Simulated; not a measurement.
The starting structures come from a database of crystals and need not be the phases stable at ambient conditions.

By PBEsol, the system below comes out a metal.

Number of open channels of spin up (imposed ferromagnetic order) at the Fermi level over the two-dimensional zone of MnPt₃ (Pm-3m, Cu3Au type, not sure to be the ambient phase, 4 atoms a cell, 15.0 Å³ an atom, -7 GPa at this level), current along the normal of (001), in fractions of the in-plane reciprocal vectors; no spin-orbit coupling.

Level of theory: PBEsol (plane waves, PAW).

```
|636990636666666663609963|
|663666066666666666066636|
|396306660000600006660369|
|996066663666666636666069|
|606666663033333036666660|
|360666663336663336666606|
|336666663333633336666663|
|666033333330003333333066|
|666060333003630033306066|
|666063333036963033336066|
|666063630369996303636066|
|666663660699999606636666|
|666063630369996303636066|
|666063333036963033336066|
|666060333003630033306066|
|666033333330003333333066|
|336666663333633336666663|
|360666663336663336666606|
|606666663033333036666660|
|996066663666666636666069|
|396306660000600006660369|
|663666066666666666066636|
|636990636666666663609963|
|666396336666666663369366|
```
Scale: ten equal steps from 1 (start of '0') to 4 (end of '9'), in the order '0123456789'; x runs from -0.500 to 0.458, y from -0.500 (bottom) to 0.458 (top).

Q: The cell's area is 15.30 Å². Estimate the mean number of channels and the conductance per area of one spin.

A: Mean 2.48 channels, 0 % of the zone closed; G/A = 3.874 × 10⁻⁵ S × 2.48 / 15.30 Å² = 0.63 × 10¹⁵ S/m².
